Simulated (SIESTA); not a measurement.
**Worked example: self-consistent single point of CdS (F-43m, 2 atoms in the cell) in SIESTA**

Method: GGA PBE, numerical atomic orbitals DZP, PseudoDojo PBE standard norm-conserving potentials (rewritten from UPF to PSML) run with SIESTA.

Input as run:

```
# files in the folder: Cd.psml S.psml (PseudoDojo PBE standard)
SystemName  CdS
SystemLabel CdS

NumberOfAtoms                2
NumberOfSpecies              2
%block ChemicalSpeciesLabel
  1 48 Cd
  2 16 S
%endblock ChemicalSpeciesLabel
LatticeConstant              1.0 Ang
%block LatticeVectors
     0.000000000    2.942955000    2.942955000
     2.942955000    0.000000000    2.942955000
     2.942955000    2.942955000    0.000000000
%endblock LatticeVectors
AtomicCoordinatesFormat      Fractional
%block AtomicCoordinatesAndAtomicSpecies
     0.000000000    0.000000000    0.000000000  1
     0.250000000    0.250000000    0.250000000  2
%endblock AtomicCoordinatesAndAtomicSpecies

XC.functional                GGA
XC.authors                   PBE
PAO.BasisSize                DZP
PAO.EnergyShift              0.005 Ry
MeshCutoff                   350 Ry
%block kgrid.MonkhorstPack
    5   0   0  0.0
    0   5   0  0.0
    0   0   5  0.0
%endblock kgrid.MonkhorstPack
OccupationFunction           FD
ElectronicTemperature        10 K

MaxSCFIterations             150
SCF.Mixer.Method             Broyden
SCF.Mixer.Weight             0.1
SCF.Mixer.History            6
SCF.DM.Tolerance             1.0E-04
Diag.ParallelOverK           true
WriteForces                  true
```

Output (repeated stretches shortened):

```
reinit: Reading from file input.fdf

reinit: System Name: CdS
reinit: System Label: CdS

coor:   Atomic-coordinates input format  =     Fractional

siesta: Atomic coordinates (Bohr) and species
siesta:      0.00000   0.00000   0.00000  1        1
siesta:      2.78069   2.78069   2.78069  2        2

siesta: System type = bulk

initatomlists: Number of atoms, orbitals, and projectors:      2    32    36

siesta: ******************** Simulation parameters ****************************
redata: Spin configuration                          = none
redata: Time-Reversal Symmetry                      = T
redata: Number of Atomic Species                    =        2
redata: Mesh Cutoff                                 =   350.0000 Ry
redata: Net charge of the system                    =     0.0000 |e|
redata: Min. number of SCF Iter                     =        0
redata: Max. number of SCF Iter                     =      150
redata: SCF convergence failure will abort job
redata: SCF mix quantity                            = Hamiltonian
redata: Mix DM or H after convergence               =   F
redata: Recompute H after scf cycle                 =   F
redata: Mix DM in first SCF step                    =   T
redata: No kicks to SCF
redata: DM Mixing Weight for Kicks                  =     0.5000
redata: Require Harris convergence for SCF          =   F
redata: Harris energy tolerance for SCF             =     0.000100 eV
redata: Require DM convergence for SCF              =   T
redata: DM tolerance for SCF                        =     0.000100
redata: Require EDM convergence for SCF             =   F
redata: EDM tolerance for SCF                       =     0.001000 eV
redata: Require H convergence for SCF               =   T
redata: Hamiltonian tolerance for SCF               =     0.001000 eV
redata: Require (free) Energy convergence for SCF   =   F
redata: (free) Energy tolerance for SCF             =     0.000100 eV
redata: Using DFT-D3 dispersion                     =   F
redata: Using Saved Data (generic)                  =   F
redata: Method of Calculation                       = Diagonalization
redata: Electronic Temperature                      =    10.0000 K
redata: Number of TDED substeps                     =        3
redata: Dynamics option                             = Single-point calculation
redata: Save all siesta data in one NC              =   F
redata: ***********************************************************************

%block SCF.Mixers
  Broyden
%endblock SCF.Mixers

%block SCF.Mixer.Broyden
  # Mixing method
  method broyden

  # Mixing options
  weight 0.1000
  weight.linear 0.1000
  weight.prime 0.1000
  history 6
%endblock SCF.Mixer.Broyden

DM_history_depth set to one: no extrapolation allowed by default for geometry relaxation
Size of DM history Fstack: 1
Total number of electrons:    26.000000
Total ionic charge:    26.000000

* ProcessorY, Blocksize:    1  33

* Orbital distribution balance (max,min):    32    32

 Kpoints in:           75 . Kpoints trimmed:           63

siesta: k-grid: Number of k-points = 63
siesta: k-points from Monkhorst-Pack grid
siesta: k-cutoff (effective) =    10.405 Ang
siesta: k-point supercell and displacements
siesta: k-grid:     5     0     0      0.000
siesta: k-grid:     0     5     0      0.000
siesta: k-grid:     0     0     5      0.000

diag: Algorithm                                     = D&C
diag: Parallel over k                               =   F
diag: Use parallel 2D distribution                  =   F
diag: Parallel block-size                           = 33
diag: Parallel distribution                         =     1 x     1
diag: Used triangular part                          = Lower
diag: Absolute tolerance                            =  0.100E-15
diag: Orthogonalization factor                      =  0.100E-05
diag: Memory factor                                 =  1.0000

superc: Internal auxiliary supercell:     5 x     5 x     5  =     125
superc: Number of atoms, orbitals, and projectors:    250   4000   4500

                        Single-point calculation

superc: Internal auxiliary supercell:     5 x     5 x     5  =     125
superc: Number of atoms, orbitals, and projectors:    250   4000   4500

outcell: Unit cell vectors (Ang):
        0.000000    2.942955    2.942955
        2.942955    0.000000    2.942955
        2.942955    2.942955    0.000000

outcell: Cell vector modules (Ang)   :    4.161967    4.161967    4.161967
outcell: Cell angles (23,13,12) (deg):     60.0000     60.0000     60.0000
outcell: Cell volume (Ang**3)        :     50.9778
new_DM -- step:     1
Initializing Density Matrix...

Attempting to read DM from file... Failed...
DM filled with atomic data:

InitMesh: MESH = 40 x 40 x 40 = 64000
InitMesh: Mesh cutoff (required, used) =   350.000   382.927 Ry

stepf: Fermi-Dirac step function

        iscf     Eharris(eV)        E_KS(eV)     FreeEng(eV)     dDmax    Ef(eV) dHmax(eV)
   scf:    1    -5062.075005    -5068.569563    -5068.569563  1.621522 -4.066004  9.630896
   scf:    2    -5070.462804    -5069.560919    -5069.560919  0.097880 -4.528850  7.197915
   scf:    3    -5071.254832    -5070.751897    -5070.751897  0.272946 -3.397698  0.418813
   scf:    4    -5070.752980    -5070.752559    -5070.752559  0.006225 -3.433566  0.297823
   scf:    5    -5070.755113    -5070.754810    -5070.754810  0.024943 -3.591069  0.162069
   scf:    6    -5070.752514    -5070.753751    -5070.753751  0.006331 -3.638281  0.318073
   scf:    7    -5070.755031    -5070.754414    -5070.754414  0.003575 -3.622717  0.243523
   scf:    8    -5070.755823    -5070.755335    -5070.755335  0.010871 -3.569401  0.008994
   scf:    9    -5070.755339    -5070.755338    -5070.755338  0.000572 -3.569076  0.000509
   scf:   10    -5070.755338    -5070.755338    -5070.755338  0.000027 -3.569212  0.000405

SCF Convergence by DM+H criterion
max |DM_out - DM_in|         :     0.0000270251
max |H_out - H_in|      (eV) :     0.0004047185
SCF cycle converged after 10 iterations

Using DM_out to compute the final energy and forces

siesta: E_KS(eV) =            -5070.7553

siesta: E_KS - E_eggbox =     -5070.7553

siesta: Atomic forces (eV/Ang):
     1   -0.000143   -0.000143   -0.000143
     2    0.000143    0.000143    0.000143
   Tot    0.000000    0.000000    0.000000
   Max    0.000143
   Res    0.000143    sqrt( Sum f_i^2 / 3N )
   Max    0.000143    constrained

Stress tensor Voigt[x,y,z,yz,xz,xy] (kbar):       -8.21       -8.21       -8.21       -0.10       -0.10       -0.10
(Free)E + p*V (eV/cell)    -5070.4941
Target enthalpy (eV/cell)    -5070.7553

siesta: Program's energy decomposition (eV):
siesta: Ebs     =      -812.048306
siesta: Eions   =      7392.850051
siesta: Ena     =      1106.759995
siesta: Ekin    =      1781.044684
siesta: Enl     =       155.465039
siesta: Eso     =         0.000000
siesta: Edftu   =         0.000000
siesta: DEna    =        23.048149
siesta: DUscf   =         0.795274
siesta: DUext   =         0.000000
siesta: Ex      =      -701.939279
siesta: Ec      =       -43.079149
siesta: Exc     =      -745.018427
siesta: Eharris =     -5070.755338
siesta: Etot    =     -5070.755338
siesta: FreeEng =     -5070.755338

siesta: Stress tensor (static) (eV/Ang**3):
siesta:    -0.005124   -0.000061   -0.000061
siesta:    -0.000061   -0.005124   -0.000061
siesta:    -0.000061   -0.000061   -0.005124

siesta: Cell volume =         50.977773 Ang**3

siesta: Pressure (static):
siesta:                Solid            Molecule  Units
siesta:           0.00005581          0.00005576  Ry/Bohr**3
siesta:           0.00512385          0.00511971  eV/Ang**3
siesta:           8.20930824          8.20268575  kBar
```

The run converged in 10 iterations.

The starting cell comes from a database of computed structures (which also holds hypothetical and non-ambient phases and stackings), without a prior relaxation at this level. Values carry the incompleteness of an atom-centred basis.
